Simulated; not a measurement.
A set of cells, compared by their work function (top / bottom face where they differ).

Cell A: a slab of TiC (rock salt, Fm-3m) cut along (100), 12 atoms, oblique cell of 3.06 × 4.33 Å (9.4 Å²), symmetry P4/nmm, 10.9 Å thick under 16 Å of vacuum, in-plane vectors held at the crystal's; planes from bottom to top: TiC × 6; all atoms within 0.5 Å of the crystal's sites, so no reconstruction; spin state with PBE: run without spin, k-point mesh 14×10×1.
```
TiC
1.0
    3.06385     0.00000     0.00000
   -3.06385     3.06385     0.00000
    0.00000     0.00000    26.83233
C Ti
6 6
Direct
  0.00000   0.00000   0.29670
  0.00000   0.50000   0.37855
  0.00000   0.00000   0.45925
  0.00000   0.50000   0.54075
  0.00000   0.00000   0.62145
  0.00000   0.50000   0.70330
  0.00000   0.00000   0.37973
  0.00000   0.50000   0.30112
  0.00000   0.00000   0.54018
  0.00000   0.50000   0.45982
  0.00000   0.00000   0.69888
  0.00000   0.50000   0.62027
```

Cell B: a slab of TiC (rock salt, Fm-3m) cut along (100), 13 atoms, oblique cell of 3.06 × 4.33 Å (9.4 Å²), symmetry P4mm, 12.7 Å thick under 16 Å of vacuum, in-plane vectors held at the crystal's; planes from bottom to top: TiC × 6 | O; added, foreign or displaced atoms, above the top plane: O bound to 1 Ti at 1.69 Å, a full layer with one O straight above each top Ti, where symmetry allows no sideways force (other sites, which may be lower, weren't tried); spin state with PBE: run without spin, k-point mesh 14×10×1.
```yaml
crystal:
  lattice:
    - [3.06385, 0.00000, 0.00000]
    - [-3.06385, 3.06385, 0.00000]
    - [0.00000, 0.00000, 28.68297]
  atoms:
    - { symbol: C, position: [0.00000, 0.00000, 0.27752] }
    - { symbol: C, position: [0.00000, 0.50000, 0.35376] }
    - { symbol: C, position: [0.00000, 0.00000, 0.42913] }
    - { symbol: C, position: [0.00000, 0.50000, 0.50506] }
    - { symbol: C, position: [0.00000, 0.00000, 0.57866] }
    - { symbol: C, position: [0.00000, 0.50000, 0.65595] }
    - { symbol: Ti, position: [0.00000, 0.00000, 0.35467] }
    - { symbol: Ti, position: [0.00000, 0.50000, 0.28133] }
    - { symbol: Ti, position: [0.00000, 0.00000, 0.50528] }
    - { symbol: Ti, position: [0.00000, 0.50000, 0.42973] }
    - { symbol: Ti, position: [0.00000, 0.00000, 0.66162] }
    - { symbol: Ti, position: [0.00000, 0.50000, 0.58086] }
    - { symbol: O, position: [0.00000, 0.00000, 0.72040] }
```

All numbers come from an electronic-structure code, plane waves with PAW, the program's default PAW set, cutoff 420 eV, 500 eV for r2SCAN. The structures are at rest with PBE, within the held lattices; other levels are single points on them. Neutral cells; Fermi-Dirac smearing of at most 0.05 eV in the solids, energies taken to zero width. The lattices are those relaxed with PBE, so at other levels the solids can be strained, which adds to the spread. No structure search was made; lower ones may exist. No correction for cell size. A dispersion term ran beside these levels; it doesn't touch the electrons. Vacuum level less Fermi level; the slabs are metallic.

**Question.** Predict the work function (top / bottom face where they differ) (eV) of each cell with PBE.

**Answer.** 
| system | PBE |
|---|---|
| A | 4.50 |
| B | 9.17 / 4.36 |

With PBE the top face's value of B exceeds that of A by 4.67 eV.

**Question.** How do the other levels compare?

**Answer.** 
```csv
cell,r2SCAN
A,4.57
B,9.49 / 4.43
```

With r2SCAN the top face's value of B exceeds that of A by 4.92 eV.
